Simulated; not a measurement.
Band-edge transport in semiconductors and insulators: PbI₂ (P6_3mc) under several functionals (unnamed code without spin-orbit coupling). The PBE cell:

```cif
data_I4Pb2
_chemical_formula_sum 'Pb2 I4'
_space_group_name_H-M_alt 'P63mc'
_space_group_IT_number 186
_space_group_name_Hall 'P 6c -2c'
_cell_length_a 4.55393
_cell_length_b 4.55393
_cell_length_c 14.02132
_cell_angle_alpha 90.000
_cell_angle_beta 90.000
_cell_angle_gamma 120.000
loop_
_atom_site_label
_atom_site_type_symbol
_atom_site_symmetry_multiplicity
_atom_site_Wyckoff_symbol
_atom_site_fract_x
_atom_site_fract_y
_atom_site_fract_z
_atom_site_occupancy
Pb1 Pb 2 b 0.33333 0.66667 0.99998 1
I1 I 2 b 0.33333 0.66667 0.36501 1
I2 I 2 a 0.00000 0.00000 0.13501 1
```

```
Functional  cell relaxed with  volume (Å³/atom)  band gap  electron conductivity mass  hole conductivity mass  Seebeck coefficient, n-type 1e19 cm⁻³
----------  -----------------  ----------------  --------  --------------------------  ----------------------  -------------------------------------
PBE                  PBE+d3bj             41.97   2.20 eV                     0.37 mₑ                 0.91 mₑ                              -196 μV/K
PBEsol            PBEsol+d3bj             38.43   1.93 eV                     0.32 mₑ                 0.51 mₑ                              -178 μV/K
```

For the band gap, PBE gives 2.20 eV and PBEsol 1.93 eV: PBE lies 14 % above.

The PBE and PBEsol rows stand on cells whose volumes differ by 9.2 %, so the difference holds the effect of the cell as well as that of the functional.

Masses are for dilute carriers at 300 K, harmonic means over directions unless an axis is named. Seebeck coefficients are for the stated density at 300 K, with one relaxation time for all states and whether or not that doping can be reached. Spin-orbit coupling is left out; without it the gap and masses of crystals with these elements can be far off.

Formula and space group known from diffraction (Crystallography Open Database), not checked to be the room-temperature form: PbI2 (P6_3mc). PBEsol with a dispersion correction tends to overbind, so the cell can be several per cent short, in bad cases over ten, which usually narrows a gap: PbI2 (P6_3mc).
